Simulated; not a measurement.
**Unnamed-code run on Ta2InC (P6_3/mmc, 8 atoms in the cell): self-consistent single point**

Method: LDA (PW92), PAW files made with PBE (plane waves; the unnamed code).

Input as run:

Unnamed-code input:
```yaml
# Ta2InC
crystal:
  lattice:
    - [3.167510, 0.000000, 0.000000]
    - [-1.583755, 2.743144, 0.000000]
    - [0.000000, 0.000000, 14.533480]
  atoms:
    - { symbol: Ta, position: [0.666667, 0.333333, 0.582970] }
    - { symbol: Ta, position: [0.333333, 0.666667, 0.417030] }
    - { symbol: Ta, position: [0.333333, 0.666667, 0.082970] }
    - { symbol: Ta, position: [0.666667, 0.333333, 0.917030] }
    - { symbol: In, position: [0.666667, 0.333333, 0.250000] }
    - { symbol: In, position: [0.333333, 0.666667, 0.750000] }
    - { symbol: C, position: [0.000000, 0.000000, 0.500000] }
    - { symbol: C, position: [0.000000, 0.000000, 0.000000] }
basis:
  ecutwfc: 420.0 eV
kpoints:
  mp_grid: { grid: [7, 7, 2] }
hamiltonian:
  xc: lda
  pseudopotentials: { paw: { folder: ./paw }, kind: paw }
scf:
  occupations: { method: gaussian, width: 0.1 eV }
output:
  forces: true
  eigenvalues: true
  stress: true
```

Output, abridged:

```
WARN the atoms were moved onto the symmetric positions of the space group found under crystal.symmetry.tolerance 1.0e-5 (fractional …
WARN dft: RAYON_NUM_THREADS=1 ignored (pool sized by the plan → 1); use --threads N
Pseudopotentials: kind: paw
Pseudopotential: Ta, paw, valence charge 13
Pseudopotential: In, paw, valence charge 13
Pseudopotential: C, paw, valence charge 4
Crystal: 8 atoms, lattice volume = 126.280 Å³
Basis set: ecut = 420 eV, 2413 PW (Γ)
Bands: 52, of which v1, the nominal top of the filled ones, is band 43 counted from 1 (42 counted from 0)
Symmetry: 24 space group operations
Space group: P63/mmc (ITA 194), of the structure as read, at distance tolerance 5.0e-5 Å
k-points: 16 of 98
PAW frozen core: Ta, regenerated for the run's functional, and the local potential with it
PAW frozen core: In, regenerated for the run's functional, and the local potential with it
PAW frozen core: C, regenerated for the run's functional, and the local potential with it
Initial density: superposition of atomic densities (chi_scale 0.1, normalization cell, long waves kept (reshape's long-wave potential 0.13 eV rms))
Initial wavefunctions: pseudopotential atomic-orbital guess
Eigensolver: davidson
Functional: x = slater, c = lda
SCF iter   1: F=—  HF=-50139.486093 eV  |F-HF|=—  |Δ(HF+E_count)|=         —  Δρ=5.71e-2  dr2=9.37e0  ethr=3.10e-3  ⟨swp⟩=6.0  Hψ=3259  notcnv=0
all-band conjugate gradients solve this SCF's bands
preconditioner: auto → Kerker (q_TF=auto, 2.559 Å⁻¹)
SCF iter   2: F=—  HF=-50137.790903 eV  |F-HF|=—  |Δ(HF+E_count)|=    1.70e0  Δρ=2.36e-2  dr2=2.10e0  ethr=3.10e-3  ⟨swp⟩=2.4  Hψ=1495  notcnv=0  defer=51
SCF iter   3: F=—  HF=-50137.463696 eV  |F-HF|=—  |Δ(HF+E_count)|=   3.27e-1  Δρ=9.74e-3  dr2=4.20e-1  ethr=2.44e-3  ⟨swp⟩=2.0  Hψ=1080  notcnv=0  defer=51
SCF iter   4: F=—  HF=-50137.379501 eV  |F-HF|=—  |Δ(HF+E_count)|=   8.42e-2  Δρ=1.49e-3  dr2=8.62e-3  ethr=4.88e-4  ⟨swp⟩=2.4  Hψ=1167  notcnv=0  defer=48
SCF iter   5: F=—  HF=-50137.378431 eV  |F-HF|=—  |Δ(HF+E_count)|=   1.07e-3  Δρ=4.62e-4  dr2=4.18e-4  ethr=1.00e-5  ⟨swp⟩=2.0  Hψ=1060  notcnv=0  defer=48
SCF iter   6: F=—  HF=-50137.378346 eV  |F-HF|=—  |Δ(HF+E_count)|=   8.49e-5  Δρ=9.49e-5  dr2=1.15e-5  ethr=4.86e-7  ⟨swp⟩=2.0  Hψ=1051  notcnv=0  defer=48
SCF iter   7: F=—  HF=-50137.378330 eV  |F-HF|=—  |Δ(HF+E_count)|=   1.63e-5  Δρ=2.71e-5  dr2=8.70e-7  ethr=1.34e-8  ⟨swp⟩=2.0  Hψ=1166  notcnv=0  defer=48
SCF iter   8: F=-50137.378329 eV  HF=-50137.378329 eV  |F-HF|=2.90e-8  |Δ(HF+E_count)|=   2.55e-7  Δρ=6.69e-6  dr2=6.26e-8  ethr=1.16e-10  ⟨swp⟩=12.1  Hψ=3763  notcnv=0
SCF 1 converged in 8 iterations: F = -50137.378329 eV  dr2 = 6.26e-8
SCF converged after 8 iterations
Free energy (F): -50137.378329 eV
Harris-Foulkes:  -50137.378329 eV  (|F-HF|=2.90e-8)
Internal energy: -50137.347471 eV  (E = F + TS)
E sigma→0 (E₀):  -50137.362900 eV
Entropy (-TS):   -0.030858 eV (-3.857 meV/atom)
Fermi energy:    16.598335 eV
--- Per-component energies (eV) ---
  E_band       = -411.909255
  E_kinetic    = 2187.110761
  E_local      = -4347.219651  (includes V_loc(G=0)·N_el)
  E_nonlocal   = 683.226868
  E_hartree    = 1652.337014
  E_xc         = -1654.544539
  E_vxc        = -1236.913748  (∫ρ·V_xc dr)
  E_paw        = -40552.851091  (= ΣΔE_a)
  E_vpaw       = -1002.786644  (= ΣTr[D̂ρ^β])
  E_aug_tail   = 0.000581  (compensation charges beyond the density's cutoff)
  E_ewald      = -8107.138136
  E_core_change = 1.730723  (= ΣΔE_core)
  E_smearing   = -0.030858  (= −TS)
  E_closure    = 0.000000  (closes the sum)
  Σ components = -50137.378329   (vs F -50137.378329, Δ=0.00e0)
--- Forces (eV/Å), atoms counted from 1 ---
  atom   1  Ta     0.00000000     0.00000000    -0.74900527
  atom   2  Ta     0.00000000    -0.00000000     0.74900527
  atom   3  Ta     0.00000000    -0.00000000    -0.74900527
  atom   4  Ta     0.00000000     0.00000000     0.74900527
  atom   5  In    -0.00000000     0.00000000    -0.00000000
  atom   6  In    -0.00000000    -0.00000000     0.00000000
  atom   7  C     -0.00000000     0.00000000    -0.00000000
  atom   8  C     -0.00000000     0.00000000     0.00000000
  max |Σ_I F_I| component: 1.11e-16 eV/Å
--- Stress (GPa, compression-positive) ---
       -9.601826       0.000000       0.000000
        0.000000      -9.601826       0.000000
        0.000000       0.000000     -12.678386
  P = ⅓ Tr σ = -10.6273 GPa (-106.273 kbar)
  The stress holds the Pulay correction. Without it, at fixed plane waves, as pw.x and ABINIT print it: P = -10.7086 GPa
--- Band table (eV; the first three rows and the last of 16) ---
  k-point 0: bands = ["-51.7180", "-51.7179", "-51.6782", "-51.6782", "-18.5892", "-18.5866", "-18.0923", "-18.0894", "-18.0011", "-18.0011", "-18.0010", "-18.0010", "-17.9356", "-17.9356", "-17.9356", "-17.9356", "1.7882", "1.7960", "1.8294", [...]
  k-point 1: bands = ["-51.7179", "-51.7179", "-51.6782", "-51.6782", "-18.5879", "-18.5879", "-18.0908", "-18.0908", "-18.0010", "-18.0010", "-18.0010", "-18.0010", "-17.9356", "-17.9356", "-17.9356", "-17.9356", "1.7921", "1.7921", "1.8294", [...]
  k-point 2: bands = ["-51.7110", "-51.7110", "-51.6747", "-51.6747", "-18.5639", "-18.5618", "-18.1518", "-18.1500", "-18.0468", "-18.0460", "-18.0333", "-18.0333", "-18.0155", "-18.0152", "-17.9472", "-17.9472", "1.7821", "1.7831", "1.8721", [...]
  k-point 15: bands = ["-51.6714", "-51.6714", "-51.6640", "-51.6640", "-18.4842", "-18.4842", "-18.4262", "-18.4262", "-18.3605", "-18.3605", "-18.2037", "-18.2037", "-18.1310", "-18.1310", "-18.0935", "-18.0935", "1.8809", "1.8809", "1.8836", [...]
```

The run converged in 8 iterations.

The starting cell comes from a database of computed structures (which also holds hypothetical and non-ambient phases and stackings), without a prior relaxation at this level. Spin-orbit coupling is off. Spin polarisation is off. With a pressure of about -11 GPa the cell is away from its equilibrium volume at this level. The unnamed code's pressure includes its estimate of the finite-basis (Pulay) stress.
